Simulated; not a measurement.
A computed series for GeF4: pressure series

The reference is GeF₄ (space group I-43m, No. 217).

```xyz
5
Lattice="-2.9211 2.9211 2.9211 2.9211 -2.9211 2.9211 2.9211 2.9211 -2.9211" Properties=species:S:1:pos:R:3 pbc="T T T"
Ge     0.0000     0.0000     0.0000
F      1.9316    -1.9316     1.9316
F      0.9894     0.9894     0.9894
F     -1.9316     1.9316     1.9316
F      1.9316     1.9316    -1.9316
```

Cell and atoms are relaxed at each pressure.

Computed with plane-wave PAW DFT at the PBE level (unnamed code 420 eV), without spin-orbit coupling, earlier PAW set. No dispersion correction was used. GeF₄ is a molecular crystal held together largely by dispersion, so PBE makes the cell too large and too soft, above all at low pressure.

```csv
case,band gap,smallest direct gap,electron mass,lattice parameter a
base,5.70 eV,6.08 eV,0.89 mₑ (at Γ),5.842 Å
pressure 0.3 GPa,5.59 eV,5.97 eV,0.85 mₑ (at Γ),5.705 Å
pressure 0.7 GPa,5.49 eV,5.86 eV,0.82 mₑ (at Γ),5.583 Å
pressure 1.5 GPa,5.35 eV,5.73 eV,0.78 mₑ (at Γ),5.438 Å
pressure 3 GPa,5.19 eV,5.58 eV,0.73 mₑ (at Γ),5.280 Å
pressure 5 GPa,…,…,not given,…
pressure 7.5 GPa,4.92 eV,5.23 eV,0.67 mₑ (at Γ),5.038 Å
pressure 10 GPa,4.81 eV,5.10 eV,0.66 mₑ (at Γ),4.956 Å
```

**Question.** Fill in the entries marked "…".

**Answer.** 
- pressure 5 GPa, band gap: 5.05 eV
- pressure 5 GPa, smallest direct gap: 5.40 eV
- pressure 5 GPa, lattice parameter a: 5.149 Å

Load acts through the strain it causes; cell and atoms are relaxed under it. Effective masses come from finite differences of ±0.01 Å⁻¹. Stability against distortions was not tested. No other phases were tried under pressure.
